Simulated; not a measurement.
A user runs the unnamed code on K2S (Pn-3m, 6 atoms in the cell) and asks whether the run is sound. The aim is a self-consistent single point with DFT, revPBE, plane waves, default PAW files made with PBE.

The input file:

Unnamed-code input:
```yaml
# K2S
crystal:
  lattice:
    - [7.011940, 0.000000, 0.000000]
    - [0.000000, 7.011940, 0.000000]
    - [0.000000, 0.000000, 7.011940]
  atoms:
    - { symbol: K, position_ang: [5.258955, 5.258955, 5.258955] }
    - { symbol: K, position_ang: [5.258955, 1.752985, 1.752985] }
    - { symbol: K, position_ang: [1.752985, 5.258955, 1.752985] }
    - { symbol: K, position_ang: [1.752985, 1.752985, 5.258955] }
    - { symbol: S, position_ang: [0.000000, 0.000000, 0.000000] }
    - { symbol: S, position_ang: [3.505970, 3.505970, 3.505970] }
basis:
  ecutwfc: 170.0
kpoints:
  mp_grid: { grid: [5, 5, 5] }
hamiltonian:
  xc: revpbe
  pseudopotentials: { kind: paw }
scf:
  occupations: { method: cold, width: 0.272 }
output:
  forces: true
  eigenvalues: true
  stress: true
```

Log, with long lists cut:

```
WARN basis.ecutwfc = 170 eV is below the records' recommended cutoff, and the density's cutoff is lower with it unless basis.ecutrho_ratio is high enough to …
   [... lines left out ...]
Pseudopotential: S, paw, valence charge 6
Crystal: 6 atoms, lattice volume = 344.758 Å³
Basis set: ecut = 170 eV, 1743 PW (Γ), exchange–correlation on 60×60×60 points (8 copies of the dense FFT grid, shifted against one another)
Bands: 30, of which v1, the nominal top of the filled ones, is band 24 counted from 1 (23 counted from 0)
Symmetry: 48 space group operations
Space group: Pn-3m (ITA 224), of the structure as read, at distance tolerance 7.0e-5 Å
k-points: 10 of 125
PAW frozen core: K, regenerated for the run's functional, and the local potential with it
PAW frozen core: S, regenerated for the run's functional, and the local potential with it
Initial density: superposition of atomic densities (neutral atoms: chi_scale 0, normalization atom), corrected by the library's trained network
Initial wavefunctions: pseudopotential atomic-orbital guess
Eigensolver: davidson
Functional: x = revpbe(κ = 1.245, μ = 0.2195149727645171), c = pbe(β = 0.06672455060314922)
SCF iter   1: F=—  HF=-7966.582273 eV  |F-HF|=—  |Δ(HF+E_count)|=         —  Δρ=2.77e-2  dr2=1.14e0  ethr=1.77e-3  ⟨swp⟩=6.1  Hψ=1248  notcnv=0
all-band conjugate gradients solve this SCF's bands
preconditioner: auto → Resta (q_TF=auto, 1.964 Å⁻¹)
SCF iter   2: F=—  HF=-7966.234519 eV  |F-HF|=—  |Δ(HF+E_count)|=   3.46e-1  S|Δr|=   1.44e-2  Δρ=1.19e-2  dr2=1.53e-1  ethr=1.77e-3  ⟨swp⟩=2.2  Hψ=543  notcnv=0
   [... lines left out ...]
Mixer restart at iter 8: flushing history
SCF iter   9: F=—  HF=-7966.235181 eV  |F-HF|=—  |Δ(HF+E_count)|=         —  Δρ=7.10e-6  dr2=2.77e-7  ethr=1.20e-10  ⟨swp⟩=2.0  Hψ=368  notcnv=0
SCF iter  10: F=—  HF=-7966.235182 eV  |F-HF|=—  |Δ(HF+E_count)|=   7.46e-7  S|Δr|=   3.15e-8  Δρ=1.11e-5  dr2=1.14e-6  ethr=1.20e-10  ⟨swp⟩=3.0  Hψ=546  notcnv=0  recentre
SCF iter  11: F=-7966.235181 eV  HF=-7966.235181 eV  |F-HF|=5.16e-8  |Δ(HF+E_count)|=   2.66e-7  S|Δr|=   1.03e-8  Δρ=2.69e-6  dr2=8.31e-8  ethr=1.20e-10  ⟨swp⟩=3.0  Hψ=1014  notcnv=0
SCF 1 converged in 11 iterations: F = -7966.235181 eV  dr2 = 8.31e-8
Stability not checked (fill_not_monotonic)
Free energy (F): -7966.235181 eV
F+E_penalty+E_count: -7966.235181 eV  (lagrangian_ev)
Internal energy: -7966.235181 eV  (E = F + TS)
E sigma→0 (E₀):  -7966.235181 eV
Fermi energy:    1.371490 eV
Smearing:        width narrowed from 0.2720 eV (input) to 0.1480 eV after iteration 8, whose occupations did not sum to the number of electrons (Fermi level in …
--- Forces (eV/Å), atoms counted from 1 ---
  atom   1  K     -0.00000000     0.00000000     0.00000000
   [... zero for the other atoms too ...]
--- Stress (GPa, compression-positive) ---
        0.043433       0.000000       0.000000
        0.000000       0.043433       0.000000
        0.000000       0.000000       0.043433
  P = ⅓ Tr σ = 0.0434 GPa (0.434 kbar)
  The stress holds the Pulay correction. Without it, at fixed plane waves, as pw.x and ABINIT print it: P = -19.8362 GPa
```

Problem. Can these results be used? Check the input.

Solution. The run is not sound. The fault is a basis or grid far too coarse for these potentials. Far below the cutoff that the potentials were made for, the basis cannot represent the orbitals near the nuclei, and total energies go wrong, as does the stress where it lacks a Pulay correction. Here the correction mends most of the stress, and the forces are zero by symmetry, so neither gives the fault away. To fix it, restore the cutoff that the potentials need and check convergence. The run converged in 11 iterations without an error; against the sound input the free energy rises by 1.87 eV/atom, the pressure goes from -0.16 to 0.04 GPa and the gap on the mesh goes from 1.092 to 1.069 eV. At a fixed set of plane waves, without the program's Pulay estimate, the pressure is -19.84 GPa against -0.16 GPa.

The sound input it was made from differs as follows (other fixes are possible):
```diff
-basis:
-  ecutwfc: 170.0
```

With that input, the run converged in 10 iterations: free energy E − TS (on the zero of these files) -7977.4275 eV; top of the valence band (on the code's own zero) 0.70 eV; gap on the k-point mesh 1.09 eV; pressure -0.16 GPa (DFT, revPBE, plane waves, default PAW files made with PBE).

On the sound input: the starting cell was generated: these elements placed on a structure prototype, without a prior relaxation; it need not be a known phase or ordering of this composition. Its lattice was rescaled by a random factor within 2.5 % of one. The unnamed code's pressure includes its estimate of the finite-basis (Pulay) stress.
